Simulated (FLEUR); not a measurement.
FLEUR run on CoGa (Pm-3m, 2 atoms in the cell): self-consistent single point.

Level of theory: FLEUR with PBE, all-electron FLAPW (FLEUR), scalar-relativistic valence.

```
CoGa
1.0
    2.92262     0.00000     0.00000
    0.00000     2.92262     0.00000
    0.00000     0.00000     2.92262
Ga Co
1 1
Cartesian
  1.46131   1.46131   1.46131
  0.00000   0.00000   0.00000
```

Reference input (self-consistent single point, DFT, PBE, all-electron FLAPW (FLEUR), scalar-relativistic valence): Kmax = 3.5 1/bohr; GmaxXC = 14 1/bohr; xcFunctional = pbe; jspins = 1; l_soc = F; mode = gauss; fermiSmearingEnergy = 0.00734986 Htr; mesh (inpgen div1-3) = 15 15 15; inpgen gamma flag = false; Gmax = 14 1/bohr; numbands = 0; maxIterBroyd = 40. This run's input differs from it in these lines:

```diff
@@ -14,3 +14,3 @@
 &comp jspins=1 /
-&kpt div1=15 div2=15 div3=15 /
+&kpt div1=11 div2=11 div3=11 /
 &end /
@@ -34,3 +34,3 @@
    <cell>
-      <bzIntegration valenceElectrons="28.0" mode="gauss" fermiSmearingEnergy="0.00734986">
+      <bzIntegration valenceElectrons="28.0" mode="gauss" fermiSmearingEnergy="0.01102480">
          <kPointListSelection listName="default-1"/>
```

Log, with long lists cut:

```
 Iteration:     1   Distance:      23.49423209 me/bohr^3
 Iteration:     2   Distance:      15.13795063 me/bohr^3
 Iteration:     3   Distance:       9.87390933 me/bohr^3
 Iteration:     4   Distance:       4.77252513 me/bohr^3
 Iteration:     5   Distance:       3.88883503 me/bohr^3
   [... 6 lines left out ...]
 Iteration:    12   Distance:       0.00193273 me/bohr^3
 Iteration:    13   Distance:       0.00010952 me/bohr^3
 Iteration:    14   Distance:       0.00007304 me/bohr^3
 Iteration:    15   Distance:       0.00000647 me/bohr^3
 Run finished successfully
 Stop message:
   Structural relaxation: Done

[file out, last iteration]
             iter=     16
[...]
          total density-effective poten   -5.3092281874E+03
          total charge density-energy d   -1.3546072618E+02
 Updated energy parameters for spin:           1
[...]
 fermi energy and band-weighting factors:

[...]
FERMIE:
          first approx. to ef    (T=0)  :   0.368652 htr   (energy of the highest occ. eigenvalue)
          number of occ. states  (T=0)  :        784
          first approx. to seigv (T=0)  :  -9.224543 htr
          sum of weights of occ. states :  14.021037
          sum of semicore charge        :   0.000000 e
          fermi energy=   0.36523 har   work function=  -9.93850 ev
          number of valence electrons=  28.00000
     band-weighting factor for spin=    1
   [... lines left out ...]
          total moment                 =     0.00000
 Direct bandgap for spin            1 :    1.7594216013099517E-002  Htr
 ---->    free energy=                     -3337.6076568393 htr
   [... lines left out ...]
      extrapolation for T->0
 ---->    total electron energy=           -3337.6076568393 htr
 ***** TOTAL FORCES ON ATOMS *****
 TOTAL FORCE FOR ATOM TYPE=  1  X=  2.761   Y=  2.761   Z=  2.761
                       FX_TOT= 0.000000 FY_TOT= 0.000000 FZ_TOT= 0.000000
 TOTAL FORCE FOR ATOM TYPE=  2  X=  0.000   Y=  0.000   Z=  0.000
                       FX_TOT= 0.000000 FY_TOT= 0.000000 FZ_TOT= 0.000000
 Structural relaxation: Done
```

The run converged in 15 iterations. FLEUR gives forces in its relaxation mode, with a further iteration, so its stop message speaks of a relaxation. Against the reference run, with the mesh and the smearing both changed, the total energy goes up by 6.6 meV/atom. This is the internal energy: in the mode gauss FLEUR sets the entropy term to zero, so the log's "free energy" and its value for T->0 are the same number.

The starting cell has typed, rounded lattice constants, without a prior relaxation at this level. Its lattice was rescaled by a random factor within 2.5 % of one. Spin polarisation is off. Values depend on the basis (sphere radii, cutoffs, local orbitals), which need not be converged. The log's line on a gap gives a spacing of levels on this mesh, which the program prints for metals too.

Cost on one core of a shared machine: roughly 40 s.
